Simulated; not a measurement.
zinc blende HgSe, (110) cell, strained to AgI (held in plane at the lattice of AgI): strain +5.86 and +5.86 % in plane, -4.57 % along the normal after relaxing.

```xyz
4
Lattice="4.6864 0.0000 0.0000 0.0000 6.6274 0.0000 0.0000 0.0000 4.2243" Properties=species:S:1:pos:R:3 pbc="T T T"
Hg     0.0000     0.0531     0.0000
Se     2.3432     1.6037     0.0000
Hg     2.3432     3.3668     2.1121
Se     0.0000     4.9174     2.1121
```

Values marked by level come from PBE (plane waves to 420 eV, PAW); HSE06 (plane waves to 420 eV, PAW); HSE06 with spin-orbit coupling (plane waves to 420 eV, PAW). Geometries and values that name no level are of the first. Values not marked SOC have no spin–orbit coupling. Its k-point mesh 7×5×7, Fermi–Dirac width 0.01 eV. HSE06 ran on meshes of its own (4×3×5, 4×3×4); its edges and gaps are taken over the mesh and over extra points off it, mostly where PBE has its edges.

All levels ran on one geometry. The gaps are upper bounds, since the band edges can lie between the sampled points: the 0.06 eV with spin-orbit coupling doesn't show that the coupling opens a gap, and the crystal may still be a semimetal.

```
level       mesh    gap (eV)  valence edge over the mean potential (eV)  conduction edge (eV)
---------  -----  ----------  -----------------------------------------  --------------------
PBE        7×5×7  under 0.05                                          –                     –
HSE06      4×3×5  under 0.05                                          –                     –
HSE06+SOC  4×3×4        0.06                                          –                     –
```
